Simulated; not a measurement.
Start of a relaxation of Sb-slab on hBN (a run towards one local minimum of the spacing) (with B/N of the lower layer towards Sb of the upper; layers strained to one cell):

```xyz
12
Lattice="4.3454 0.0000 0.0000 -2.1727 3.7632 0.0000 0.0000 0.0000 30.1000" Properties=species:S:1:pos:R:3 pbc="T T T"
B      0.7242     1.2544     9.0000
B      0.7242     3.7632     9.0000
B     -1.4485     2.5088     9.0000
N     -0.7242     3.7632     9.0000
N      1.4485     2.5088     9.0000
N     -0.7242     1.2544     9.0000
Sb     0.0000     0.0000    12.1000
Sb     0.0000     2.5088    13.6000
Sb     2.1727     1.2544    15.8500
Sb     0.0000     0.0000    17.3500
Sb     0.0000     2.5088    19.6000
Sb     2.1727     1.2544    21.1000
```

These are PBE (plane waves to 420 eV, PAW) values and carry that method's errors. Scalar-relativistic, without spin–orbit coupling. Its k-point mesh 12×12×1, Fermi–Dirac width 0.05 eV. A dipole correction is on.

Without a dispersion term the force test is met over a range of spacings. Held fixed: the whole cell; x and y of atoms 11, 12 are held; free forces relaxed under 0.012 eV/Å.

**Question.** What does it relax into, and how much energy is released?

**Answer.** The energy falls by 0.250 eV, and the end has space group P3, which the start had and the run cannot lower; the largest move of an atom within the cell is 0.954 Å (Sb12).

```xyz
12
Lattice="4.3454 0.0000 0.0000 -2.1727 3.7632 0.0000 0.0000 0.0000 30.1000" Properties=species:S:1:pos:R:3 pbc="T T T"
B      0.7242     1.2544     8.2233
B      0.7243     3.7632     8.2233
B     -1.4485     2.5089     8.2233
N     -0.7242     3.7632     8.2230
N      1.4485     2.5088     8.2230
N     -0.7243     1.2544     8.2230
Sb     0.0000     0.0000    12.6996
Sb     0.0000     2.5088    14.2361
Sb     2.1727     1.2544    16.6152
Sb     0.0000     0.0000    18.1391
Sb     0.0000     2.5088    20.5168
Sb     2.1727     1.2544    22.0542
```
